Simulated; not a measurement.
A run: CoSn with a change (uniaxial stress, 8 GPa compression along x); PBE, PAW, 420 eV (spin-orbit coupling left out).

Input:

Input:
```yaml
crystal:
  lattice:
    - [5.2939928127, 0, 0]
    - [-2.6469964063, 4.5847322632, 0]
    - [0, 0, 4.2354342046]
  atoms:
    - { symbol: Co, position: [0.5, 0, 0] }
    - { symbol: Co, position: [0.5, 0.5, 0] }
    - { symbol: Co, position: [0, 0.5, 0] }
    - { symbol: Sn, position: [0, 0, 0] }
    - { symbol: Sn, position: [0.3333333333, 0.6666666667, 0.5] }
    - { symbol: Sn, position: [0.6666666667, 0.3333333333, 0.5] }
basis: { ecutwfc: 420, ecutrho_ratio: 4, xc_grid: 2, fft_grid_basis: typed }
kpoints: { mp_grid: { grid: [10, 10, 11] } }
hamiltonian:
  xc: pbe
  dispersion: none
  pseudopotentials: { kind: paw }
scf: { occupations: { method: fermi_dirac, width: 0.05 } }
relax: { f_tol: 0.005, max_steps: 50, cell: { stress_tol: 0.01, sigma_target: [8, 0, 0, 0, 0, 0] } }
output: { forces: true, stress: true }
checkpoint: { write: state.ck, write_every: 1000 }
```

Output (explanatory and most iteration lines left out):

```
Relaxation: its limit of steps is 50 (relax.max_steps)
Pseudopotential: Co, paw, valence charge 17
Pseudopotential: Sn, paw, valence charge 14
Crystal: 6 atoms, lattice volume = 102.801 Å³
Basis set: ecut = 420 eV, 2025 PW (Γ), exchange–correlation on 72×72×60 points (8 copies of the dense FFT grid, shifted against one another)
Bands: 56, of which v1, the nominal top of the filled ones, is band 47 counted from 1 (46 counted from 0)
Symmetry: 8 space group operations
k-points: 186 of 1100
Functional: x = pbe(κ = 0.804, μ = 0.2195149727645171), c = pbe(β = 0.06672455060314922)
SCF iter   1: F=—  HF=-33451.633003 eV  |F-HF|=—  |Δ(HF+E_count)|=         —  Δρ=1.00e-2  dr2=9.98e-2  ethr=1.77e-3  ⟨swp⟩=6.3  Hψ=39964  notcnv=0  defer=90
SCF iter   2: F=—  HF=-33451.650862 eV  |F-HF|=—  |Δ(HF+E_count)|=   1.79e-2  Δρ=1.93e-2  dr2=2.77e-1  ethr=1.07e-4  ⟨swp⟩=2.3  Hψ=16416  notcnv=0  defer=298
SCF 1 converged in 8 iterations: F = -33451.621528 eV  dr2 = 2.92e-8
relax step   1: F+E_penalty+E_count = -33451.62152816 eV  Δ(F+E_penalty+E_count) = +0.000e0 eV  max|allowed force component| = 2.646e-6 eV/Å  Δτ_max = 0.0000 Å  P = -0.005 GPa  Ω = 102.801 Å³  (8 SCF iters, dr2 threshold 1.00e-7 eV, accepted)
[... steps on the carried basis left out ...]
relax step   7: F+E_penalty+E_count = -33451.52225595 eV  Δ(F+E_penalty+E_count) = -2.365e-6 eV  max|allowed force component| = 5.292e-5 eV/Å  Δτ_max = 0.0000 Å  P = +2.667 GPa  Ω = 100.979 Å³  stress off target by 8.27e-4 GPa  SCF on the basis re-selected at this cell (its energy is not comparable with the rows above)  (6 SCF iters)
SCF converged after 6 iterations
Free energy (F): -33451.522256 eV
Internal energy: -33451.484854 eV  (E = F + TS)
E sigma→0 (E₀):  -33451.503555 eV
Entropy (-TS):   -0.037402 eV (-6.234 meV/atom)
Fermi energy:    14.950558 eV
--- Forces (eV/Å), atoms counted from 1 ---
  atom   1  Co     0.00000000     0.00000000    -0.00000000
  atom   2  Co     0.00000000     0.00000000    -0.00000000
  atom   3  Co     0.00000000     0.00000000     0.00000000
  atom   4  Sn     0.00000000     0.00000000     0.00000000
  atom   5  Sn     0.00000000     0.00005292    -0.00000000
  atom   6  Sn    -0.00000000    -0.00005292     0.00000000
--- Stress (GPa, compression-positive) ---
        7.999234      -0.000000       0.000000
       -0.000000       0.000827      -0.000000
        0.000000      -0.000000       0.000095
  P = ⅓ Tr σ = 2.6667 GPa (26.667 kbar)
--- Relaxed structure (5 steps of the walk, 5 accepted, 2 SCFs on fresh bases) ---
  cell:  # Å, volume = 100.9791 Å³
    - [5.083604462500681, -2.77203558380394e-11, 0.0]
    - [-2.541802231224943, 4.657637402642116, 0.0]
    - [0.0, 0.0, 4.264753678684378]
  atoms:
    - { symbol: Co, position: [0.4999999999999999, 0.0, 0.0] }
    - { symbol: Co, position: [0.4999999999999999, 0.4999999999999999, 0.0] }
    - { symbol: Co, position: [0.0, 0.4999999999999999, 0.0] }
    - { symbol: Sn, position: [-8.928629164760316e-31, -5.6218752274178645e-42, 0.0] }
    - { symbol: Sn, position: [0.33639774634283454, 0.6727954926856692, 0.49999999999999994] }
    - { symbol: Sn, position: [0.6636022536571653, 0.3272045073143306, 0.49999999999999994] }
```

Without a gap, meshes like the base's 10×10×11 leave anisotropic stresses uncertain by several tenths of a GPa, and small strain energies with them. Load acts through the strain it causes; cell and atoms are relaxed under it. sigma_target is in GPa, compression positive, in the order xx, yy, zz, yz, xz, xy. Beyond what the load breaks, stability against distortions was not tested. The final runs are not spin-polarised. The cell was made from CoSn (space group P6/mmm, No. 191; non-magnetic) by this change: uniaxial stress, 8 GPa compression along x.
